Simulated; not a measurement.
Structures of equal composition on the (111) surface of silicon (Si plane on top): (√3x√3)R30° Ga adatom at H3; (√3x√3)R30° Ga adatom at T4. The slabs share one bottom face, and each structure is named by its start. These are constructed structures in small cells; real faces may alloy, dewet or reconstruct in larger ones, and not all known structures of the face are among them. Slabs of about 13 Å with all that they carry, Fermi-Dirac smearing of 0.025 eV. Bottom of the slabs: F caps. Relaxed from the named starts with such symmetry as they have, on meshes of like density; energies extrapolated to zero smearing; no spin-orbit coupling, no U. Spin-polarised runs, if any, are marked in brackets, and their order is one that fits the cell; the others ran without spin. Where a second, spin-polarised start was run, the lower counts.

The numbers are results of HSE06, at the PBE geometry (plane waves to 420 eV, PAW), not measurements.

Problem. Rank these by energy per 1x1 cell (lowest first), as HSE06, at the PBE geometry gives it.

Solution. (√3x√3)R30° Ga adatom at T4 (0.000 eV, gap 0.97 eV on the mesh), (√3x√3)R30° Ga adatom at H3 (0.115 eV, gap 0.82 eV on the mesh)
